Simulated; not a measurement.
A structure of La 2H with hex-I2 stacking, 14 layers (in a parent form that need not be the stable one) off equilibrium:

```yaml
crystal:
  lattice:
    - [3.78232, 0.00000, 0.00000]
    - [-1.89116, 3.27559, 0.00000]
    - [0.00000, 0.00000, 42.69763]
  atoms:
    - { symbol: La, position: [0.00000, 0.00000, 0.00000] }
    - { symbol: La, position: [0.33333, 0.66667, 0.07143] }
    - { symbol: La, position: [0.00000, 0.00000, 0.14286] }
    - { symbol: La, position: [0.33333, 0.66667, 0.21429] }
    - { symbol: La, position: [0.00000, 0.00000, 0.28571] }
    - { symbol: La, position: [0.33333, 0.66667, 0.35714] }
    - { symbol: La, position: [0.66667, 0.33333, 0.42857] }
    - { symbol: La, position: [0.00000, 0.00000, 0.50000] }
    - { symbol: La, position: [0.66667, 0.33333, 0.57143] }
    - { symbol: La, position: [0.00000, 0.00000, 0.64286] }
    - { symbol: La, position: [0.66667, 0.33333, 0.71429] }
    - { symbol: La, position: [0.00000, 0.00000, 0.78571] }
    - { symbol: La, position: [0.66667, 0.33333, 0.85714] }
    - { symbol: La, position: [0.33333, 0.66667, 0.92857] }
```

Calculation: PBE (plane waves to 420 eV, PAW). Scalar-relativistic, without spin–orbit coupling. Its k-point mesh 27×27×3, Fermi–Dirac width 0.1 eV.

Problem. What forces act on the atoms (eV/Å, in the order given), and what is the pressure?

Solution. 
```
atom     Fx     Fy      Fz
----  -----  -----  ------
La1   0.000  0.000  -0.008
La2   0.000  0.000  -0.007
La3   0.000  0.000   0.000
La4   0.000  0.000   0.007
La5   0.000  0.000   0.008
La6   0.000  0.000   0.052
La7   0.000  0.000  -0.052
La8   0.000  0.000  -0.008
La9   0.000  0.000  -0.007
La10  0.000  0.000   0.000
La11  0.000  0.000   0.007
La12  0.000  0.000   0.008
La13  0.000  0.000   0.052
La14  0.000  0.000  -0.052
```

Pressure: -0.14 GPa.
